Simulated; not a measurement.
**Sn2Pt in the cubic Laves (MgCu2 type) structure (space group Fd-3m, No. 227; a hypothetical phase, not in the database extracts checked)**

Space group Fd-3m, origin choice 1 (No. 227); a = b = c = 8.360 Å, α = β = γ = 90.00°

```json
[
 {"atom": "Sn", "site": "16c", "symmetry": ".-3m", "x": "0.1250", "y": "0.1250", "z": "0.1250"},
 {"atom": "Pt", "site": "8b", "symmetry": "-43m", "x": "0.5000", "y": "0.5000", "z": "0.5000"}
]
```
(The calculation used a cell of 6 atoms; values per cell refer to that cell.)

Computed with PBE (PAW; 420 eV plane waves; no spin-orbit coupling). Settings: 10×10×10 k-points, 0.05 eV Fermi–Dirac smearing.

| Quantity | Value |
|---|---|
| Volume per atom | 24.34 Å³ |
| Density | 9.83 g/cm³ |
| Band gap | zero |
| Total energy | -8189.854 eV/atom (σ→0; compares only within this code and set-up) |

Whether these cells are dynamically stable was not tested. All final runs are without spin polarisation. The density of states at the Fermi level is moderate, about 0.53 states/eV per atom.
